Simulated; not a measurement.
Base system: HfO₂ (space group P4_2/nmc, No. 137).

```
CELL_PARAMETERS angstrom
      3.60443     0.00000     0.00000
      0.00000     3.60443     0.00000
      0.00000     0.00000     5.26427
ATOMIC_POSITIONS crystal
  Hf 0.00000 0.00000 0.00000
  Hf 0.50000 0.50000 0.50000
  O  0.00000 0.50000 0.19324
  O  0.00000 0.50000 0.69324
  O  0.50000 0.00000 0.30676
  O  0.50000 0.00000 0.80676
```

Level of theory: PBE, no spin-orbit coupling.

Carriers are added at fixed cell with a uniform background; the Fermi–Dirac width is that of 300 K.

One change was made to it. Results:

```tsv
quantity	base	after
Fermi level relative to the doped band's edge (positive inside the band; to 0.05 eV)	–	+0.15 eV
gap between the host's bands	4.67 eV	4.77 eV
```

Q: What was done to the base?
A. electrons 3.0×10^21 cm⁻³
B. holes 2.0×10^22 cm⁻³
C. electrons 1.0×10^22 cm⁻³
D. holes 7.0×10^21 cm⁻³

A: D, holes 7.0×10^21 cm⁻³. For comparison, the Fermi level from band edge in the other runs: electrons 3.0×10^21 cm⁻³ gives +0.40 eV; holes 2.0×10^22 cm⁻³ gives +0.70 eV; electrons 1.0×10^22 cm⁻³ gives +0.55 eV.

Carriers are added with a uniform compensating background; total energy and stress of such cells depend on the potential's zero and are not compared; many-body gap narrowing is missing at this level. With Hf present, leaving out spin-orbit coupling can change the band edges. No phonon test of stability was made. This is not the structure that HfO2 has at room temperature and ambient pressure.
